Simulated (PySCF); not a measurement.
PySCF 2.14.0, WB97X/def2-svp, df: Cr(S)2(Cl)(OMe) (C[O][Cr](=[S])(=[S])[Cl]), 9 atoms. The geometry is a generated start, not checked to be a minimum at this level.

```
Quantity                       Value
-------------------  ---------------
task                          energy
method                         wb97x
basis                       def2-svp
two-electron scheme  density fitting
mol.max_memory               3000 MB
mf.max_cycle                     100
mf.conv_tol          1e-09 (default)
mf.grids.level           3 (default)
basis functions                  128
grid points                   135168
```

```xyz
9

Cr     0.4234     0.6564     1.1430
S      2.4927     0.7406     1.1052
S     -0.0421    -0.6390     2.6874
Cl    -0.2149     2.5188     1.7476
O     -0.1459     0.0406    -0.2897
C     -0.5472    -0.6802    -1.3787
H     -0.9926    -0.0179    -2.1298
H      0.3183    -1.1920    -1.8183
H     -1.2916    -1.4273    -1.0667
```

Charge 0 and multiplicity 1 are set for this test and not shown to be the ground state.

With the defaults (mf.DIIS = CDIIS, mf.diis = true, mf.diis_damp = 0, mf.level_shift = 0, mf.init_guess = minao, mf.damp = 0, mf.diis_start_cycle = 1, mf.diis_space = 8, newton = off) it converges in 20 Fock builds. One run each on 2 threads, 1 BLAS thread, with these changes:
- mf.diis_damp = 0.3
- mf.DIIS = EDIIS
- mf.damp = 0.7, mf.diis_start_cycle = 8
- mf.diis = false
- mf.init_guess = sap
- mf.level_shift = 0.1 Hartree
- newton = Hessian by the SCF's own integrals
- mf.init_guess = huckel
- mf.diis_space = 3

**Question.** Which runs fail or end elsewhere than the default run?

**Answer.** No convergence: mf.DIIS = EDIIS; mf.diis = false (the run ends without SCF convergence in 100 cycles). The rest reach the solution of the defaults.

```
setting                                      Fock builds             end
-------------------------------------------  -----------  --------------
the defaults                                          20   same solution
mf.diis_damp = 0.3                                    20   same solution
mf.level_shift = 0.1 Hartree                          23   same solution
mf.init_guess = huckel                                26   same solution
mf.damp = 0.7, mf.diis_start_cycle = 8                30   same solution
mf.init_guess = sap                                   35   same solution
newton = Hessian by the SCF's own integrals           42   same solution
mf.diis_space = 3                                     43   same solution
mf.DIIS = EDIIS                                      101  no convergence
mf.diis = false                                      101  no convergence
```

Under newton the count holds the products with the orbital Hessian.
